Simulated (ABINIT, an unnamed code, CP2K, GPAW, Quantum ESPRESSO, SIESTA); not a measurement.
PbS (Fm-3m, 2 atoms in the cell) computed with different codes at matched settings

Self-consistent single point.

```xyz
2
Lattice="0.0000 2.9308 2.9308 2.9308 0.0000 2.9308 2.9308 2.9308 0.0000" Properties=species:S:1:pos:R:3 pbc="T T T"
Pb     0.0000     0.0000     0.0000
S      2.9308     2.9308     2.9308
```

Shared settings, as the unnamed code writes them: kpoints.mp_grid.grid = 5 5 5; scf.occupations.method = fermi_dirac; scf.occupations.width = 0.01 eV. Potentials and cutoffs stand in the table.

```tsv
code	model	pressure (GPa)	cutoff
ABINIT	PBEsol, norm-conserving pseudopotentials (PseudoDojo nc-sr-04 PBEsol standard)	0.93	31 Ha
GPAW	PBEsol, GPAW PAW datasets PBEsol (made by gpaw-setup)	0.74	600 eV
unnamed code	PBEsol, default PAW files made with PBE	1.02	default
CP2K	PBEsol, GPW, DZVP-MOLOPT-PBE-GTH basis, GTH-PBE potentials (POTENTIAL_UZH)	3.97	grid 400 Ry
SIESTA	GGA PBEsol, numerical atomic orbitals TZP, PseudoDojo PBEsol standard norm-conserving potentials (rewritten from UPF to PSML)	1.53	grid 300 Ry
Quantum ESPRESSO	PBEsol, GBRV 1.5 ultrasoft (PBESOL) pseudopotentials	0.87	40 Ry
```

On the unnamed code's run: spin-orbit coupling is off.

The spread over the programs that give each value: pressure within 3.23 GPa.

CP2K and SIESTA use small atom-centred bases, whose incompleteness enters pressures, forces and empty levels differently from a plane-wave cutoff. The unnamed code's pressure is given at a fixed set of plane waves, as the other plane-wave codes print theirs. In the pressure, CP2K (by 3.06) lies more than 1 GPa from the median of the plane-wave programs. Its Pb potential has only 4 valence electrons, with the 5d shell in the core, and was made for PBE, so this difference mixes the effects of potential and basis.

This mesh misses zone-boundary points where a band edge of such crystals can lie, so no gaps are given.

The starting cell has typed, rounded lattice constants, without a prior relaxation at this level. Its lattice was rescaled by a random factor within 2.5 % of one.

Left out of this page: Elk and FLEUR (not drawn, or without a comparable value).

Keys are those of the unnamed code.
